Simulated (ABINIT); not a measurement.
ABINIT run on Mg (P6_3/mmc, 2 atoms in the cell): self-consistent single point

Method: PBE, norm-conserving pseudopotentials (PseudoDojo nc-sr-05 PBE standard) (plane waves; ABINIT).

This input was run:

```
# Mg, PseudoDojo nc-sr-05 PBE standard
pp_dirpath "./"
pseudos "Mg.upf"
acell 6.0691769115 6.0691769115 9.8369032013
rprim
         1.0000000000   -0.0000000080    0.0000000000
        -0.4999999931    0.8660254078    0.0000000000
         0.0000000000    0.0000000000    1.0000000000
natom 2
ntypat 1
znucl 12
typat 1 1
xred
         0.3333333333    0.6666666667    0.2500000000
         0.6666666667    0.3333333333    0.7500000000
ecut 42
occopt 7
tsmear 0.1 eV
nband 15
kptopt 1
ngkpt 12 12 7
nshiftk 1
shiftk 0 0 0
nstep 80
toldfe 1.0e-09
prtwf 0
prtden 0
prtvol 1
enunit 1
```

Output, abridged:

```
 Symmetries : space group P6_3/m m c (#194); Bravais hP (primitive hexag.)

 -outvars: echo values of preprocessed input variables --------
            acell      6.0691769115E+00  6.0691769115E+00  9.8369032013E+00 Bohr
             ecut      4.20000000E+01 Hartree
           enunit           1
              ixc     -101130
         kptrlatt       12    0    0      0   12    0      0    0    7
          kptrlen      6.88583224E+01
            natom           2
            nband          15
            ngfft          36      36      60
             nkpt          76
            nstep          80
             nsym          24
           ntypat           1
           occopt           7
            rprim      1.0000000000E+00 -8.0000000000E-09  0.0000000000E+00
                      -4.9999999310E-01  8.6602540780E-01  0.0000000000E+00
                       0.0000000000E+00  0.0000000000E+00  1.0000000000E+00
          spgroup         194
           toldfe      1.00000000E-09 Hartree
           tsmear      3.67493254E-03 Hartree
            typat      1  1
             xred      3.3333333333E-01  6.6666666667E-01  2.5000000000E-01
                       6.6666666667E-01  3.3333333333E-01  7.5000000000E-01
            znucl       12.00000

== DATASET  1 ==================================================================

 Real(R)+Recip(G) space primitive vectors, cartesian coordinates (Bohr,Bohr^-1):
 R(1)=  6.0691769 -0.0000000  0.0000000  G(1)=  0.1647670  0.0951283  0.0000000
 R(2)= -3.0345884  5.2560614  0.0000000  G(2)=  0.0000000  0.1902565  0.0000000
 R(3)=  0.0000000  0.0000000  9.8369032  G(3)=  0.0000000  0.0000000  0.1016580
 Unit cell volume ucvol=  3.1379688E+02 bohr^3
 Angles (23,13,12)=  9.00000000E+01  9.00000000E+01  1.20000000E+02 degrees

 getcut: wavevector=  0.0000  0.0000  0.0000  ngfft=  36  36  60
         ecut(hartree)=     42.000   => boxcut(ratio)=   2.03321

12 -101130 1 -1 1510                          pspcod,pspxc,lmax,lloc,mmax
     nproj     2     2

   3.69138192E+02                                ecore*ucvol(ha*bohr**3)

 newkpt: prtvol=0 or 1, do not print more k-points.
_setup2: Arith. and geom. avg. npw (full set) are    4079.479    4079.468

--- !BeginCycle
solver: {iscf: 7, nstep: 80, nline: 4, wfoptalg: 0, }
tolerances: {toldfe: 1.00E-09, }
...

     iter   Etot(hartree)      deltaE(h)  residm     vres2
 ETOT  1  -118.73027132600    -1.187E+02 1.669E-01 4.006E+00
 ETOT  2  -118.79237534514    -6.210E-02 1.152E-02 1.361E+00
 ETOT  3  -118.79265066025    -2.753E-04 9.068E-04 2.612E-02
 ETOT  4  -118.79266361040    -1.295E-05 2.978E-04 1.671E-03
 ETOT  5  -118.79266374316    -1.328E-07 5.981E-04 2.057E-05
 ETOT  6  -118.79266374533    -2.163E-09 8.147E-05 1.632E-07
 ETOT  7  -118.79266374534    -9.422E-12 1.270E-04 2.118E-09
 ETOT  8  -118.79266374534    -3.652E-12 1.846E-05 2.970E-11

 At SCF step    8, etot is converged :
  for the second time, diff in etot=  3.652E-12 < toldfe=  1.000E-09

 Cartesian components of stress tensor (hartree/bohr^3)
  sigma(1 1)=  7.88462656E-06  sigma(3 2)=  0.00000000E+00
  sigma(2 2)=  7.88462643E-06  sigma(3 1)=  0.00000000E+00
  sigma(3 3)=  3.53950065E-05  sigma(2 1)=  1.22341373E-13

 ----iterations are completed or convergence reached----

 reduced coordinates (array xred) for    2 atoms
       0.333333333333      0.666666666667      0.250000000000
       0.666666666667      0.333333333333      0.750000000000
 cartesian forces (eV/Angstrom) at end:
    1      0.00000000000000    -0.00000000000000    -0.00000000000000
    2     -0.00000000000000     0.00000000000000    -0.00000000000000
 frms,max,avg= 2.1552524E-29 3.1835631E-29   0.000E+00  0.000E+00  0.000E+00 e/A
 length scales=  6.069176911500  6.069176911500  9.836903201300 bohr
              =  3.211670096466  3.211670096466  5.205464977234 angstroms
 Fermi (or HOMO) energy (eV) =   3.84083   Average Vxc (eV)=  -8.69576
 Eigenvalues (   eV  ) for nkpt=  76  k points:
 kpt#   1, nband= 15, wtk=  0.00099, kpt=  0.0000  0.0000  0.0000 (reduced coord)
 -72.16181  -72.15903  -38.95217  -38.92354  -38.92354  -38.92140  -38.91886  -38.91886
  -2.98294    2.24581    2.67270   14.80216   14.80216   14.85370   14.85370
 prteigrs : prtvol=0 or 1, do not print more k-points.

--- !EnergyTerms
comment             : Components of total free energy in Hartree
kinetic             :  6.78398817927959E+01
hartree             :  4.35452466654610E+01
xc                  : -1.58322581412766E+01
Ewald energy        : -5.35481722550949E+01
psp_core            :  1.17636029385687E+00
local_psp           : -1.25882611005217E+02
non_local_psp       : -3.60909390440358E+01
internal            : -1.18792491693511E+02
'-kT*entropy'       : -1.72051828758119E-04
total_energy        : -1.18792663745339E+02
total_energy_eV     : -3.23251277292634E+03
band_energy         : -2.76028431332356E+01
...

-Cartesian components of stress tensor (GPa)         [Pressure= -5.0177E-01 GPa]
- sigma(1 1)=  2.31973683E-01  sigma(3 2)=  0.00000000E+00
- sigma(2 2)=  2.31973679E-01  sigma(3 1)=  0.00000000E+00
- sigma(3 3)=  1.04135687E+00  sigma(2 1)=  3.59940687E-09

 Calculation completed.
```

The run converged in 8 iterations.

The starting cell comes from a database of computed structures (which also holds hypothetical and non-ambient phases and stackings), without a prior relaxation at this level. Its lattice was rescaled by a random factor within 2.5 % of one.

Cost on one core of a shared machine: roughly 60 s.
